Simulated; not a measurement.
An input (PBEsol, PAW, 420 eV (no spin-orbit coupling)):

Input:
```yaml
crystal:
  lattice:
    - [-2.0853698172, 2.0853698172, 2.0853698172]
    - [2.0853698172, -2.0853698172, 2.0853698172]
    - [2.0853698172, 2.0853698172, -2.0853698172]
  atoms:
    - { symbol: Na, position: [0, 0, 0] }
basis: { ecutwfc: 420, ecutrho_ratio: 4, xc_grid: 2, fft_grid_basis: typed }
kpoints: { mp_grid: { grid: [16, 16, 16] } }
hamiltonian:
  xc: pbesol
  dispersion: none
  pseudopotentials: { kind: paw }
scf: { occupations: { method: fermi_dirac, width: 0.05 } }
relax: { f_tol: 0.01, max_steps: 60, cell: { stress_tol: 0.02, p_target: 0.9 } }
output: { forces: true, stress: true }
checkpoint: { write: state.ck, write_every: 1000 }
```

Problem. Which symmetry and how many k-points will the program report, and about how many plane waves at Γ?

Solution. Space group Im-3m (ITA 229) with 48 operations, k-points 145 of 4096, and 683 plane waves at Γ.

Problem. And the cubic lattice constant after relaxation?

Solution. 4.04 Å, down from 4.17 Å in the starting cell.

Load acts through the strain it causes; cell and atoms are relaxed under it. No phonon test of stability was made. The starting cell is that of bcc Na (W type) relaxed at zero pressure; the run compresses it to 0.9 GPa.
